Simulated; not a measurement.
## Step by step: energy of one form of C over another

We look at the energy of one form of C over another. The value is E(A) − E(B), in meV per atom.

A: C (Pn-3m), 24 atoms in the cell; this is a structure built by hand that this text hasn't matched to a measured one.
```
C
1.0
    6.08056     0.00000     0.00000
    0.00000     6.08056     0.00000
    0.00000     0.00000     6.08056
C
24
Direct
  0.58660   0.75000   0.91340
  0.58660   0.91340   0.75000
  0.75000   0.58660   0.91340
  0.75000   0.91340   0.58660
  0.91340   0.58660   0.75000
  0.91340   0.75000   0.58660
  0.08660   0.25000   0.58660
  0.08660   0.41340   0.75000
  0.25000   0.08660   0.58660
  0.25000   0.41340   0.91340
  0.41340   0.08660   0.75000
  0.41340   0.25000   0.91340
  0.08660   0.58660   0.25000
  0.08660   0.75000   0.41340
  0.25000   0.58660   0.08660
  0.25000   0.91340   0.41340
  0.41340   0.75000   0.08660
  0.41340   0.91340   0.25000
  0.58660   0.08660   0.25000
  0.58660   0.25000   0.08660
  0.75000   0.08660   0.41340
  0.75000   0.41340   0.08660
  0.91340   0.25000   0.41340
  0.91340   0.41340   0.25000
```

B: C (graphite, P6₃/mmc), 4 atoms in the cell. Conventional cell: a = 2.465 Å, b = 2.465 Å, c = 6.742 Å, α = 90.00°, β = 90.00°, γ = 120.00°.

The program with PAW potentials; structures come from PBE+D3(BJ) relaxations, nuclei static, no net charge. The program runs with its default PAW set. Other levels take these structures, unless marked own geometry. The lattices are those relaxed with PBE+D3(BJ), so at other levels the solids can be strained, which adds to the spread. Larger cells are relaxed from a start prepared with the learned potential CHGNet, on a coarser mesh till forces fall under 0.03 eV/Å, which some starts already meet. A dispersion term (D3(BJ), or D4 for r2SCAN) was computed beside these levels and is taken off wherever the name lacks it. No phonons were computed, so the higher form may be unstable once its symmetry is let go.

Total energies of the cells in eV, at zero smearing width. They compare only within one column; the weights balance every element.

| cell | atoms | weight | PBE | r2SCAN+D4 (own geometry) |
|---|---|---|---|---|
| A: C (Pn-3m) | 24 | +1 | -6016.84955 | -6035.80128 |
| B: C (graphite) | 4 | −6 | -1003.71719 | -1006.97076 |

PBE: (-6016.84955) − 6 × (-1003.71719) = 5.454 eV; dividing by 24 atoms gives 227 meV/atom.

r2SCAN+D4 (own geometry): (-6035.80128) − 6 × (-1006.97076) = 6.023 eV; dividing by 24 atoms gives 251 meV/atom.

What follows from the PBE value: Against the thermal energy at 300 K, k_BT = 25.9 meV, the difference of 227.2 meV per atom is 8.8 k_BT. To turn the order at 1000 K, where k_BT = 86.2 meV, the higher one would need 2.6 k_B per atom more entropy.
